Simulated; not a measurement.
Starting structure for F on the 1x1 (11-20) surface of corundum (cut with top plane 3 O), one in a 1x1 cell, started at the site 'top Al'.

Host crystal: corundum, with a band gap (PBE, scalar-relativistic without spin-orbit coupling).

```xyz
31
Lattice="5.1816 0.0000 0.0000 0.7189 7.0325 0.0000 0.0000 0.0000 26.0000" Properties=species:S:1:pos:R:3 pbc="T T T"
O      3.1299     5.2744     9.6760
O      4.7380     2.8166     9.9221
O      0.8030     0.6996     9.9221
Al     4.3965     4.4732    10.5591
Al     4.3281     1.1019    10.6601
Al     1.8634     6.0756    10.5591
Al     1.2130     2.4144    10.6601
O      5.0443     6.3322    11.2064
O      1.2156     4.2165    11.2064
O      2.7705     1.7581    11.4255
O      0.1797     1.7581    12.1927
O      2.4626     6.3542    12.3133
O      3.7973     4.1946    12.3133
Al     1.6236     1.0260    13.0955
Al     1.9830     4.5423    12.9045
Al     3.9174     2.4902    13.0955
Al     4.2769     6.0065    12.9045
O      2.1032     2.8380    13.6867
O      3.4378     0.6783    13.6867
O      0.5391     5.2744    13.8073
O      3.1299     5.2744    14.5745
O      4.6848     2.8160    14.7936
O      0.8562     0.7003    14.7936
Al     4.6875     4.6181    15.3399
Al     4.0370     0.9569    15.4409
Al     1.5724     5.9306    15.3399
Al     1.5040     2.5594    15.4409
O      5.0974     6.3329    16.0779
O      1.1625     4.2159    16.0779
O      2.7705     1.7581    16.3240
F      4.0370     0.9569    17.2640
```

Level of theory: PBE (plane waves to 420 eV, PAW).

Set-up: 31 atoms, 6.6 Å thick at the start under the adsorbate (thin: gaps and levels are the slab's own); mesh 4x3x1; 0.01 eV smearing; dipole correction on; 13 atoms held, the rest relaxed; no symmetry held; spin-polarised, no spin-orbit, no U, no dispersion correction. Held atoms (counted from 1): 1, 2, 3, 4, 5, 6, 7, 8, 9, 10, 11, 12, 13.

Q: Which atoms move most when this structure relaxes, how far, and what energy is gained?

A: the energy falls by 3.31 eV. The run ends with a moment of 1.0 μB a cell (the cell has an odd number of electrons). At the end F is bonded to 2 Al. In PBE it is, or lies within 0.03 eV of, the lowest of the starts that converged. Moves over a fifth of the largest (Å, atoms counted from 1):

```tsv
atom	Δx	Δy	Δz
F31	1.21	0.82	-0.43
```

Path of the relaxation:

```json
[
 {"step": "1", "E − E_final (eV)": "3.309", "largest force component (eV/Å)": "3.378"},
 {"step": "3", "E − E_final (eV)": "1.737", "largest force component (eV/Å)": "1.192"},
 {"step": "5", "E − E_final (eV)": "0.950", "largest force component (eV/Å)": "1.652"},
 {"step": "7", "E − E_final (eV)": "0.414", "largest force component (eV/Å)": "1.217"},
 {"step": "8", "E − E_final (eV)": "0.198", "largest force component (eV/Å)": "0.559"},
 {"step": "10", "E − E_final (eV)": "0.016", "largest force component (eV/Å)": "0.304"},
 {"step": "12", "E − E_final (eV)": "0.002", "largest force component (eV/Å)": "0.093"},
 {"step": "14", "E − E_final (eV)": "0.000", "largest force component (eV/Å)": "0.029"}
]
```
